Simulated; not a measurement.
## Ge3Si (I4/mmm, No. 139; start mp-1187004): properties by level of theory

| level (code) | equilibrium lattice constant a (Å) | lattice parameter c (Å) |
|---|---|---|
| LDA | 3.842 | 9.386 |
| PBE | 3.954 | 9.470 |
| PBEsol | 3.892 | 9.322 |
| PBE-D3(BJ) | 3.904 | 9.279 |
| r²SCAN | 3.772 | 10.286 |
| r²SCAN+rVV10 | 3.768 | 10.174 |

Caveats: the relaxation could not lower the start's symmetry, so the cell can be a saddle point above a distorted one (LDA, PBE, PBEsol, PBE-D3(BJ), r²SCAN, r²SCAN+rVV10). The program's density-functional and Hartree–Fock values are scalar-relativistic unless marked +SOC, with PAW data made under PBE.

At PBE-D3(BJ), an interatomic distance lies near a switch of the dispersion term, which can move the cell.

Static lattice: no zero-point or thermal effects.

The start is a Materials Project structure: a hypothetical ordered cell of the D0₂₂ type, stretched along c. Real Si–Ge alloys have the diamond structure, so these lattice parameters aren't theirs.

The program is a quantum-chemistry and plane-wave code.
